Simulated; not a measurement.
The reference is CdF₂ in the fluorite structure (space group Fm-3m, No. 225).

```
CdF2
1.0
    0.00000     2.74075     2.74075
    2.74075     0.00000     2.74075
    2.74075     2.74075     0.00000
Cd F
1 2
Direct
  0.00000   0.00000   0.00000
  0.25000   0.25000   0.25000
  0.75000   0.75000   0.75000
```

Cartesian axes are those of the cell as printed.

Computed with an electronic-structure code, PBE, PAW, cutoff 420 eV, spin-orbit coupling left out.

One thing is altered: uniaxial strain ε_zz = +1.00 %, all other strain components held at zero, atoms relaxed at fixed cell.

Q: Predict the stress tensor and what it implies for the stiffness.

A: Stress of the strained cell less that of the base (GPa, compression positive):
```
  -0.56    0.00    0.00
   0.00   -0.56    0.00
   0.00    0.00   -1.60
```

Then −Δσ_ii/ε with ε = 0.0100 gives relaxed-ion elastic constants: C33 ≈ 160 GPa, C13 ≈ 56 GPa and C23 ≈ 56 GPa.

Whether these cells are dynamically stable was not tested.
